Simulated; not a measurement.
Start of a relaxation of tetragonal WSi2 (0 0 1) on zinc-blende InSb (0 0 1) (film strained to the substrate, started from cuts of the bulks and a machine-learned relaxation; slabs In4Sb4 and W8Si12, which can lie off the formulas), prepared with a machine-learned potential:

```
CELL_PARAMETERS angstrom
      4.69343     0.00000    -0.02512
      0.00000     4.69343    -0.00840
      1.39791    -2.00667    26.81217
ATOMIC_POSITIONS crystal
  In 0.85628 0.08464 0.24204
  In 0.45580 0.59891 0.11926
  In 0.64698 0.19041 0.46076
  In 0.62165 0.64653 0.34584
  Sb 0.94222 0.55610 0.17879
  Sb 0.50763 0.93568 0.01650
  Sb 0.14366 0.69258 0.46539
  Sb 0.34521 0.12976 0.30767
  W  0.09250 0.78128 0.67087
  W  0.59150 0.28124 0.67074
  W  0.12719 0.22049 0.52993
  W  0.63018 0.72066 0.52974
  Si 0.11827 0.73942 0.57313
  Si 0.61613 0.23822 0.56980
  Si 0.10411 0.26125 0.62455
  Si 0.60526 0.76079 0.62436
  W  0.02199 0.90363 0.95602
  W  0.52234 0.40576 0.95584
  Si 0.07768 0.30190 0.71771
  Si 0.57940 0.80183 0.71732
  Si 0.06776 0.82255 0.76849
  Si 0.56788 0.32233 0.76832
  W  0.05500 0.34313 0.81527
  W  0.55534 0.84265 0.81451
  Si 0.04231 0.86322 0.86155
  Si 0.54109 0.36294 0.86138
  Si 0.03260 0.38700 0.91753
  Si 0.53384 0.88616 0.91123
```

Computed with PBE (plane waves to 420 eV, PAW). Scalar-relativistic, without spin–orbit coupling; the runs are not spin-polarised. Its k-point mesh 7×7×1, Fermi–Dirac width 0.05 eV.

Held fixed: cell quantities a, b, gamma; free forces relaxed under 0.04 eV/Å.

Question: What does it relax into, and how much energy is released?

Answer: The energy falls by 1.281 eV, and the end has space group P1.

```
CELL_PARAMETERS angstrom
      4.69332    -0.00040    -0.04056
     -0.00160     4.68744    -0.23705
      1.30838    -3.31128    26.53972
ATOMIC_POSITIONS crystal
  In 0.94647 0.22146 0.22582
  In 0.49180 0.61948 0.09956
  In 0.64572 0.01060 0.45572
  In 0.48969 0.83581 0.35339
  Sb 0.97659 0.65863 0.16257
  Sb 0.50268 0.04477 0.02949
  Sb 0.14345 0.52138 0.45587
  Sb 0.43506 0.27684 0.29046
  W  0.08611 0.72205 0.67210
  W  0.58546 0.22211 0.67152
  W  0.11889 0.08030 0.52699
  W  0.61855 0.57533 0.52602
  Si 0.10885 0.62421 0.57106
  Si 0.60862 0.11993 0.57029
  Si 0.09667 0.17327 0.62243
  Si 0.59723 0.67243 0.62225
  W  0.01779 0.02982 0.96553
  W  0.51831 0.48987 0.96529
  Si 0.07394 0.27083 0.72100
  Si 0.57495 0.77002 0.72061
  Si 0.06307 0.82081 0.77136
  Si 0.56250 0.31984 0.77133
  W  0.05128 0.36999 0.82042
  W  0.55187 0.86713 0.81983
  Si 0.04010 0.91873 0.86996
  Si 0.54002 0.41234 0.86963
  Si 0.02755 0.48071 0.92471
  Si 0.52861 0.95237 0.91935
```
